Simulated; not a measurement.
Electronic density of states of amorphous Si24O48H2, density 2.02 g/cm³, on a 2×2×2 Γ-centred mesh with a Gaussian width of 0.1 eV; energies count from the Fermi level, whose place inside the gap is arbitrary. Cell and mesh are small, so fine structure isn't converged. Computed with PBE, scalar-relativistic without spin-orbit coupling (plane waves to 420 eV, PAW). Sampling: a 2×2×2 Γ-centred mesh; Fermi-Dirac width 0.02 eV; no spin polarisation. The usual formal charges leave 2 electrons over, so the level spacing at the Fermi energy parts defect or band states and needn't be the band gap. At PBE the levels at both edges of the gap are localised (band-tail or defect states), and the nearest spread-out levels lie 5.9 eV apart at the zone centre. So small a spacing is not far above the bands' dispersion over the mesh, so it is a value of this cell and mesh. It also rests on the closed-shell state: two electrons in two localised levels this close may prefer to take one level each with parallel spins, which wasn't tried and could shift these levels and widen the spacing markedly.

The cell was made by melting and quenching with the CHGNet potential and then relaxed with DFT. O atoms were pushed apart under 1.9 Å during the dynamics, to hinder bonds among them. The hot cell started wider than the set density and was brought back towards it in steps. It is the lowest in DFT energy of 2 quenches. It is a model cell: composition and starting density were chosen by hand, and all elements were melted together. No dispersion term was used. Its density started from a set value of 2.02 and ended at 2.02 g/cm³. The simulated quench (nominally 390 K/ps over its main leg) is rapid and tends to freeze in more defects than a deposited or slowly cooled glass has. Values belong to this one cell and scatter from quench to quench. The volume was held where the preparation left it, at a PBE pressure of -1.7 GPa (tension). Stress components on the final sampling reach 2.7 GPa. On a 2×2×2 Γ-centred mesh force components of up to 0.35 eV/Å stay, since the relaxation ran on the zone centre alone.

(E - EF (eV), states/(eV atom)): (-12.00, 0.17); (-11.90, 0.17); (-11.80, 0.15); (-11.70, 0.18); (-11.60, 0.20); (-11.50, 0.17); (-11.40, 0.12); (-11.30, 0.11); (-11.20, 0.19); (-11.10, 0.27); (-11.00, 0.18); (-10.90, 0.12); (-10.80, 0.20); (-10.70, 0.23); (-10.60, 0.19); (-10.50, 0.18); (-10.40, 0.21); (-10.30, 0.21); (-10.20, 0.18); (-10.10, 0.23); (-10.00, 0.26); (-9.90, 0.29); (-9.80, 0.28); (-9.70, 0.24); (-9.60, 0.35); (-9.50, 0.46); (-9.40, 0.54); (-9.30, 0.42); (-9.20, 0.25); (-9.10, 0.34); (-9.00, 0.38); (-8.90, 0.49); (-8.80, 0.53); (-8.70, 0.44); (-8.60, 0.36); (-8.50, 0.23); (-8.40, 0.16); (-8.30, 0.33); (-8.20, 0.47); (-8.10, 0.47); (-8.00, 0.38); (-7.90, 0.39); (-7.80, 0.30); (-7.70, 0.25); (-7.60, 0.32); (-7.50, 0.25); (-7.40, 0.25); (-7.30, 0.38); (-7.20, 0.42); (-7.10, 0.41); (-7.00, 0.48); (-6.90, 0.45); (-6.80, 0.51); (-6.70, 0.50); (-6.60, 0.55); (-6.50, 0.63); (-6.40, 0.68); (-6.30, 0.74); (-6.20, 0.72); (-6.10, 0.66); (-6.00, 0.65); (-5.90, 0.73); (-5.80, 0.77); (-5.70, 0.83); (-5.60, 0.83); (-5.50, 0.79); (-5.40, 0.77); (-5.30, 0.72); (-5.20, 0.74); (-5.10, 0.80); (-5.00, 0.79); (-4.90, 0.74); (-4.80, 0.71); (-4.70, 0.77); (-4.60, 0.87); (-4.50, 0.92); (-4.40, 0.88); (-4.30, 0.68); (-4.20, 0.51); (-4.10, 0.46); (-4.00, 0.54); (-3.90, 0.44); (-3.80, 0.24); (-3.70, 0.17); (-3.60, 0.08); (-3.50, 0.04); (-3.40, 0.13); (-3.30, 0.18); (-3.20, 0.15); (-3.10, 0.07); (-3.00, 0.13); (-2.90, 0.10); (-2.80, 0.02); (-2.70, 0.00); (-2.60, 0.00); (-2.50, 0.00); (-2.40, 0.00); (-2.30, 0.00); (-2.20, 0.00); (-2.10, 0.00); (-2.00, 0.00); (-1.90, 0.00); (-1.80, 0.00); (-1.70, 0.00); (-1.60, 0.00); (-1.50, 0.00); (-1.40, 0.00); (-1.30, 0.00); (-1.20, 0.00); (-1.10, 0.00); (-1.00, 0.00); (-0.90, 0.00); (-0.80, 0.00); (-0.70, 0.00); (-0.60, 0.00); (-0.50, 0.00); (-0.40, 0.00); (-0.30, 0.01); (-0.20, 0.07); (-0.10, 0.14); (0.00, 0.12); (0.10, 0.14); (0.20, 0.06); (0.30, 0.01); (0.40, 0.00); (0.50, 0.00); (0.60, 0.00); (0.70, 0.00); (0.80, 0.00); (0.90, 0.02); (1.00, 0.11); (1.10, 0.12); (1.20, 0.02); (1.30, 0.00); (1.40, 0.00); (1.50, 0.00); (1.60, 0.00); (1.70, 0.02); (1.80, 0.05); (1.90, 0.05); (2.00, 0.05); (2.10, 0.05); (2.20, 0.06); (2.30, 0.12); (2.40, 0.10); (2.50, 0.07); (2.60, 0.06); (2.70, 0.07); (2.80, 0.14); (2.90, 0.11); (3.00, 0.06); (3.10, 0.08); (3.20, 0.10); (3.30, 0.14); (3.40, 0.16); (3.50, 0.19); (3.60, 0.21); (3.70, 0.24); (3.80, 0.23); (3.90, 0.18); (4.00, 0.27); (4.10, 0.31); (4.20, 0.26); (4.30, 0.28); (4.40, 0.33); (4.50, 0.40); (4.60, 0.46); (4.70, 0.50); (4.80, 0.54); (4.90, 0.52); (5.00, 0.52)

The level spacing at the Fermi energy on this mesh is 0.16 eV; the broadening fills it in the curve.
